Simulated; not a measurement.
# Alloy series in HfO2

Take HfO$_{2}$ in the fluorite structure (space group Fm-3m, No. 225; a = 5.0976 Å) as the base.

The other end (x = 1) is ZrO2 in the fluorite structure (space group Fm-3m, No. 225): 11.16 Å³/atom, gap 3.32 eV; this end may not be an ambient phase.

Zr replaces a fraction x of Hf; each row is one arrangement (x, atoms in the cell, starting space group or random), fully relaxed.

Calculations: PBE, scalar-relativistic without spin-orbit coupling.

Notes on the quantities. gap character: in this cell's own zone, which can be folded; bowing parameter b of this ordering: Eg = [1−x] Eg[0] + x Eg[1] − b x [1−x].

| change | gap character | bowing parameter b of this ordering |
|---|---|---|
| x(Zr) = 0.25, 12 atoms, Cmmm | indirect, T → Γ | 1.1 eV |
| x(Zr) = 0.25, 12 atoms, Pm-3m | direct at Γ | 1.3 eV |
| x(Zr) = 0.25, 12 atoms, I4/mmm | indirect, M → Γ | 1.0 eV |
| x(Zr) = 0.333, 9 atoms, P-3m1 | indirect, M → Γ | 0.5 eV |
| x(Zr) = 0.333, 9 atoms, I4/mmm | indirect, X → Γ | 0.5 eV |
| x(Zr) = 0.5, 12 atoms, C2/m | indirect, Y₂ → Γ | 0.3 eV |
| x(Zr) = 0.5, 12 atoms, I4_1/amd | direct at Γ | 0.3 eV |
| x(Zr) = 0.667, 9 atoms, Immm | indirect, R → Γ | 0.3 eV |
| x(Zr) = 0.75, 12 atoms, P4/mmm | indirect, M → Γ | 0.6 eV |

These are small ordered cells, not random alloys; other orderings at the same x differ. Spin-orbit coupling, missing from the scalar runs, can matter with Hf. No phonon test of stability was made. This is not the structure that HfO2 has at room temperature and ambient pressure. This is not the structure that ZrO2 has at room temperature and ambient pressure. k-point labels follow each cell's own Brillouin zone.
